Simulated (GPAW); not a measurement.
GPAW run on NaZnSb (P4/nmm, 6 atoms in the cell): self-consistent single point.

Level of theory: vdW-DF, GPAW PAW datasets revPBE (gpaw-data 1.0.1) (plane waves; GPAW).

```yaml
crystal:
  lattice:
    - [4.48484, 0.00000, 0.00000]
    - [0.00000, 4.48484, 0.00000]
    - [0.00000, 0.00000, 7.56565]
  atoms:
    - { symbol: Zn, position: [0.00000, 0.00000, 0.50000] }
    - { symbol: Zn, position: [0.50000, 0.50000, 0.50000] }
    - { symbol: Na, position: [0.50000, 0.00000, 0.15300] }
    - { symbol: Na, position: [0.00000, 0.50000, 0.84700] }
    - { symbol: Sb, position: [0.50000, 0.00000, 0.72100] }
    - { symbol: Sb, position: [0.00000, 0.50000, 0.27900] }
```

Reference input (self-consistent single point, DFT PBEsol, plane waves, GPAW PAW datasets PBEsol (made by gpaw-setup)): mode = pw; ecut = 800 eV; xc = PBEsol; kpts = 5 5 3; mesh shift (steps) = 0 0 0; occupations.name = methfessel-paxton; occupations.width = 0.1 eV; occupations.order = 0; nbands = -14; convergence.density = 1e-05 e/electron; symmetry.symmorphic = false; symmetry.tolerance = 0.0005. This run's input differs from it in these lines:

```diff
@@ -17,3 +17,3 @@
 calc = GPAW(mode={'name': 'pw', 'ecut': 800},
-            xc='PBEsol',
+            xc={'name': 'vdW-DF', 'backend': 'libvdwxc'},
             kpts=(5, 5, 3),
```

Its files differ too (potentials: GPAW PAW datasets revPBE (gpaw-data 1.0.1)).

The program printed (abridged):

```
     iter     time        total  log10-change:
                         energy   eigst   dens
iter:   1 --:--:--  -218.235015
iter:   2 --:--:--  -218.297825   -0.48  -1.39
iter:   3 --:--:--  -218.034422   -1.00  -1.43
iter:   4 --:--:--  -218.194863   -1.41  -1.69
iter:   5 --:--:--  -218.070303   -2.02  -1.82
iter:   6 --:--:--  -218.058934   -2.83  -2.18
iter:   7 --:--:--  -218.068038c  -2.38  -2.19
iter:   8 --:--:--  -218.048374c  -3.55  -2.70
iter:   9 --:--:--  -218.057511c  -3.81  -3.05
iter:  10 --:--:--  -218.045670c  -2.79  -2.96
iter:  11 --:--:--  -218.044883c  -4.75  -3.42
   [... 11 lines left out ...]
iter:  23 --:--:--  -218.044501c  -6.33  -4.39
iter:  24 --:--:--  -218.044506c  -6.76  -4.44
iter:  25 --:--:--  -218.044502c  -6.91  -4.45
iter:  26 --:--:--  -218.044500c  -6.67  -4.55
iter:  27 --:--:--  -218.044500c  -7.82c -4.68
iter:  28 --:--:--  -218.044500c  -8.14c -4.73
iter:  29 --:--:--  -218.044500c  -7.73c -4.95
iter:  30 --:--:--  -218.044500c  -7.86c -4.95
iter:  31 --:--:--  -218.044500c  -8.23c -5.09c
Converged after 31 iterations.

Dipole moment: (-0.000000, -0.000000, -0.000000) |e|*Ang

Energy contributions relative to reference atoms: (reference = -459148.467388)

Kinetic:        +27.363452
Potential:      -21.734040
External:        +0.000000
XC:            -223.376635
Entropy (-ST):   -0.005077
Local:           -0.294739
SIC:             +0.000000
--------------------------
Free energy:   -218.047038
Extrapolated:  -218.044500

Non-local vdW-DF correlation energy: 2.306067
Semilocal GGA_X_PBE_R+LDA_C_PW energy: -223.827123
(Not including atomic contributions)
Showing only first 2 kpts
 Kpt  Band  Eigenvalues  Occupancy
  0    32      3.75046    2.00000
  0    33      4.20427    0.78236
  0    34      4.20427    0.78236
  0    35      5.00931    0.00000

  1    32      3.72667    2.00000
  1    33      4.02138    1.97913
   [... lines left out ...]
Fermi level: 4.18474
No gap
   [... lines left out ...]
  0 Zn    0.00000    0.00000    0.00000
  1 Zn    0.00000    0.00000    0.00000
  2 Na    0.00000    0.00000   -0.00964
  3 Na    0.00000    0.00000    0.00964
  4 Sb    0.00000    0.00000    0.44265
  5 Sb    0.00000    0.00000   -0.44265

Stress tensor:
    -0.016547     0.000000     0.000000
     0.000000    -0.016547     0.000000
     0.000000     0.000000    -0.011687
Stress (GPa, Voigt): [-2.6511 -2.6511 -1.8725  0.      0.      0.    ]
```

The run converged in 31 iterations. Its total energy is no binding energy: the reference atoms are those of the revPBE datasets, while vdW-DF takes LDA plus non-local correlation, so most of the -218 eV is a shift of the energy zero. The PBEsol run, with PBEsol atoms as its zero, gives -17.45 eV. GPAW prints stress with tension positive. Against the reference run the pressure goes from -2.36 to 2.39 GPa and the largest force, on Sb along c, reverses direction: on the first Sb atom it goes from -0.336 to +0.443 eV/Å.

The starting cell comes from a database of published, mostly measured structures (it also holds non-ambient and calculated ones), without a prior relaxation at this level. Its lattice was rescaled by a random factor within 2.5 % of one. The run gives no clean gap (levels at the Fermi energy touch, overlap or are partly filled at this smearing), which alone does not show that the compound is a metal.

Cost on one core of a shared machine: roughly 3 min.
